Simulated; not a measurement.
```
CELL_PARAMETERS angstrom
     -5.66097     5.66103     5.65954
      5.66103    -5.66097     5.65954
      5.66198     5.66198    -5.65948
ATOMIC_POSITIONS crystal
  Zn 0.00235 0.25235 0.74298
  Zn 0.99923 0.49033 0.50047
  Zn 0.98932 0.75017 0.25158
  Zn 0.24940 0.99921 0.74867
  Zn 0.99954 0.00126 0.99957
  Zn 0.24033 0.24923 0.50047
  Zn 0.25870 0.50870 0.25803
  Zn 0.50113 0.75113 0.73996
  Zn 0.26073 0.75982 0.00992
  Zn 0.49847 0.99103 0.49050
  Zn 0.50017 0.23932 0.25158
  Zn 0.74921 0.49940 0.74867
  Zn 0.50982 0.51073 0.00992
  Zn 0.74103 0.74847 0.49050
  Zn 0.74953 0.99953 0.25745
  Zn 0.75126 0.24954 0.99957
  Se 0.25315 0.50315 0.00214
  Se 0.25108 0.74822 0.74994
  Se 0.24932 0.99893 0.49728
  Se 0.50098 0.25161 0.00280
  Se 0.25176 0.25169 0.25277
  Se 0.49822 0.50108 0.74994
  S  0.50158 0.75158 0.49739
  Se 0.74822 0.99822 0.00262
  S  0.50443 0.99870 0.25290
  Se 0.74858 0.24594 0.74489
  Se 0.74893 0.49932 0.49728
  Se 0.00161 0.75098 0.00280
  S  0.74870 0.75443 0.25290
  Se 0.99594 0.99858 0.74489
  S  0.99558 0.24558 0.49687
  Se 0.00169 0.50176 0.25277
```

The mixing enthalpy is taken against the end members in the zinc blende type, relaxed in the same cell and mesh.

These are PBE (plane waves to 420 eV, PAW) values and carry that method's errors. Spin–orbit coupling is left out; PBE gaps are too small against experiment. Its k-point mesh 3×3×3, Fermi–Dirac width 0.01 eV.

Give the composition and order of this alloy cell, and its volume, bond lengths, mixing enthalpy and gap.

A 32-atom cell of Zn(S,Se) started in the zinc blende structure, site fractions S 0.250, Se 0.750, short-range order -0.06 in the first shell of the mixed sites (0 is random, a negative value favours unlike neighbours), space group Cm at the end.
The volume per atom is 22.68 Å³, the Se–Zn bonds comes out as 2.477 Å on average, from 2.464 to 2.492 (48) and the S–Zn bonds is 2.378 Å on average, from 2.370 to 2.392 (16). The mixing enthalpy per site of the mixed sublattice is 11 meV and the departure of the mean lattice parameter from Vegard's line is under 0.15 %, inside the noise of the relaxations. The PBE gap over the mesh and listed points off it is 1.30 eV and the gap bowing from this cell (PBE) is 0.3 eV.
